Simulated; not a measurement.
```xyz
16
Lattice="4.2575 0.0000 0.0000 0.0000 6.8643 0.0000 0.0000 0.0000 13.9326" Properties=species:S:1:pos:R:3 pbc="T T T"
Al     0.0000     0.0465     0.0640
As     0.0000     2.5462     0.0715
Al     2.1288     3.3711     1.1659
As     2.1288     5.9451     1.0540
Al     2.1288    -0.0362     3.3906
As     2.1288     2.5196     3.5030
Al     0.0000     3.3959     4.5759
As     0.0000     5.9517     4.4635
Al     0.0000    -0.0610     6.8006
As     0.0000     2.5130     6.9125
Al     2.1288     3.4786     7.9024
As     2.1288     5.9783     7.8950
Mg     2.1288     0.0788    10.3231
Se     2.1288     2.7171    10.2678
Mg     0.0000     3.5109    11.5759
Se     0.0000     6.1492    11.6313
```

Computed with PBE (plane waves to 420 eV, PAW). Spin–orbit coupling is left out; PBE gaps are too small against experiment. Its k-point mesh 6×4×2, Fermi–Dirac width 0.01 eV.

Question: This cell holds two materials in layers. Name them, and give its gap.

Answer: A (10-10) superlattice of 3 layers of AlAs and 1 of MgSe (both in the wurtzite type), in-plane lattice that of MgSe; the cell holds Al6As6Mg2Se2 (AlAs and MgSe held in this type, which need not be the stable form).
The strain of bulk AlAs held on this lattice, in plane and along the normal is +5.33 and +3.33 %, then -2.57 % and the PBE gap of the superlattice over the mesh and listed points off it is 1.31 eV.
